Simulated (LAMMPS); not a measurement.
MD from the melt across the composition of Al (fcc) with a share x of Al sites Cu; each row has its own temperature.

Model: classical MD, pair style adp, file AlCu.adp (LAMMPS).

```csv
x,volume,state,enthalpy,self-diffusion coefficient of Al (not corrected for cell size),viscosity,T (K)
0.1,17.860 ± 0.002 Å³/atom,liquid,-2.9372 ± 0.0005 eV/atom,(4.18 ± 0.09) × 10^-5 cm²/s,4.0 ± 0.2 mPa s,1370
0.25,15.973 ± 0.006 Å³/atom,liquid,-3.0320 ± 0.0008 eV/atom,(1.34 ± 0.06) × 10^-5 cm²/s,-,1450
0.75,13.38 ± 0.02 Å³/atom,liquid,-3.063 ± 0.002 eV/atom,(9.4 ± 0.2) × 10^-6 cm²/s,-,1750
0.9,13.940 ± 0.003 Å³/atom,liquid,-2.9313 ± 0.0007 eV/atom,(2.4 ± 0.2) × 10^-5 cm²/s,2.8 ± 0.4 mPa s,1840
```

Caution: a run this short can hold a crystal over, or a liquid under, the potential's own melting point, which these runs don't give.

Caution (row 0.75): enthalpy drifts during the constant-pressure average: a transition or slow ageing; fluctuation values are void.

States go by the mean squared displacement: a species diffuses where it passes 1.5 Å², still rises and gives D over 1e-6 cm²/s; a crystal has left its structure where atoms lie 0.35 Å off their sites on average or a cubic box changes its shape by 3 %, or the axial ratios of another lie 8 % off the starting cell's, which the potential's own relaxation can also do.

Errors of D are the spread over four groups of atoms in one short run; a floor of about 5 %, a picked value, is safer.

Errors shown are sampling errors alone.
